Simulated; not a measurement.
Start from BaZrO3 in the cubic perovskite structure (space group Pm-3m, No. 221; a = 4.181 Å). Axes: x, y, z lie along the cube axes.

Level of theory: PBEsol (PAW; 420 eV plane waves; no SOC).

Perturbation: biaxial strain −1.50 %, plane normal [111], relaxed out of plane (Cartesian); in-plane vectors clamped, the third vector and the atoms free.

**Question.** Predict the new out-of-plane strain.

**Answer.** The out-of-plane strain comes out as +1.20 %.

**Question.** Predict the new energy relative to the base.

**Answer.** The energy goes up by 6.3 meV/atom.

No phonon test of stability was made.
